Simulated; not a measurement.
Structures of equal composition on the (100) surface of rock-salt TaC: Sc on all Ta sites of the second plane; Sc on all Ta sites of the top plane. The slabs share one bottom face, and each structure is named by its start. These are constructed structures in small cells; real faces may alloy, dewet or reconstruct in larger ones, and not all known structures of the face are among them. Slabs of six atomic planes, Fermi-Dirac smearing of 0.1 eV. Bottom of the slabs: a bare face, its two planes held. Relaxed from the named starts with such symmetry as they have, on meshes of like density; energies extrapolated to zero smearing; no spin-orbit coupling, no U. Spin-polarised runs, if any, are marked in brackets, and their order is one that fits the cell; the others ran without spin.

Host crystal: rock-salt TaC, a metal or without a clear band gap (PBE).

The numbers are results of PBE (plane waves to 420 eV, PAW), not measurements.

**Question.** Put the candidates in order of energy per 1x1 cell, lowest first, for PBE.

**Answer.** Sc on all Ta sites of the second plane (0.000 eV), Sc on all Ta sites of the top plane (0.388 eV)
